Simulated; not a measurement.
The reference is BaZrO$_{3}$ in the cubic perovskite structure (space group Pm-3m, No. 221; a = 4.227 Å). Axes: x, y, z lie along the cube axes.

Computed with PBE, scalar-relativistic without spin-orbit coupling.

The change: a pure shear with ε_xy = ε_yx = 0.0133, atoms relaxed at fixed cell.

**Question.** Predict the stress tensor and what it implies for the stiffness.

**Answer.** Stress of the strained cell less that of the base (GPa, compression positive):
```
   0.03   -2.22    0.00
  -2.22    0.03    0.00
   0.00    0.00    0.03
```

Then −Δσ/γ with γ = 2ε = 0.0266 gives secant stiffness values (nonlinear terms included at this strain): C66 ≈ 84 GPa.

Whether these cells are dynamically stable was not tested.
